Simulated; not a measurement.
A computed series for YN: point defects

The parent structure is a 16-atom supercell of YN in the rock salt structure (space group Fm-3m, No. 225; a = 4.9058 Å) at its relaxed geometry.

One neutral defect a cell, atoms relaxed at fixed cell.

The values are results of DFT with PBE, PAW potentials and a 420 eV plane-wave cutoff, no SOC, not measurements.

```csv
case,pressure,largest displacement of a host atom from its site in the perfect cell
perfect supercell,0.1 GPa,–
"H interstitial (started 1.92 Å from the nearest host atom), symmetric start",1.2 GPa,0.07 Å
"Zr on a Y site, symmetric start",-4.9 GPa,0.08 Å
"N vacancy, symmetric start",1.0 GPa,0.05 Å
```

The magnetic state is the one reached from the starting moments; the real material's order can differ, and small cells can't hold many antiferromagnetic ones. The cell is small, so the values are those of an ordered compound at a high defect concentration; dilute-limit values will differ. The mesh was chosen for an insulator and is coarse for the gapless case. The defect started on the symmetric site and kept its symmetry, so it may sit on a saddle. Seeded moments were not kept for H interstitial (started 1.92 Å from the nearest host atom), Zr on a Y site and N vacancy.
